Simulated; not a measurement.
**SiO2: band gap against strain**

SiO2 (rutile, P4_2/mnm, 8.046 Å³/atom at rest, c along z) under a strain ε along c (axis z), the other axes held. PBE in a plane-wave DFT program (PAW, default set), 420 eV, 8×8×12 Γ-centred mesh, Fermi-Dirac smearing 0.05 eV; ions are relaxed within the symmetry of each cell. Gaps are the smallest over the k-mesh and a band path, without spin-orbit coupling; in all rows the valence edge lies at Γ and the conduction edge at Γ.

Here s stands for strain and Eg for gap.

| strain (%) | gap (eV) |
|---|---|
| 0.00 | 5.040 |
| 0.60 | 4.913 |
| 1.20 | 4.787 |
| 1.80 | 4.659 |
| 3.00 | ? |

Using a straight line, estimate the missing Eg at s = 3.00 from the other rows, showing the fit.

Means: s 0.90000, Eg 4.8497. About the means, the sum of products is -0.38070 and the sum of squares of s is 1.8000; the slope is their ratio. Least squares gives Eg = 5.0401 - 0.21150·s. Residuals (row less fit): -0.0001, -0.0002, 0.0007, -0.0004; standard error 0.0006 (degrees of freedom: 2). Over these rows the gap moves by -21 ± 0.04 eV per unit strain. At the withheld row, Eg = 5.0401 - 0.21150 × 3.0 = 4.4056 eV. The calculation gives 4.409 eV, 0.0034 eV above the prediction (0.5 % of the range of Eg in the table). The row lies outside the fitted rows, so this is an extrapolation. The fitted rows scatter only by rounding.

One order more, fitted to all 6 runs of the series, follows each within 0.001, so the miss is the next term of a smooth law. SiO2 is here stishovite, a high-pressure form. Rows are the converged runs of the series near zero and its far end; series whose fitted rows scatter by over a few per cent of the range, as at a crossing or softening among them, aren't shown in this form. Most that stay on the fit to the last digits aren't either.
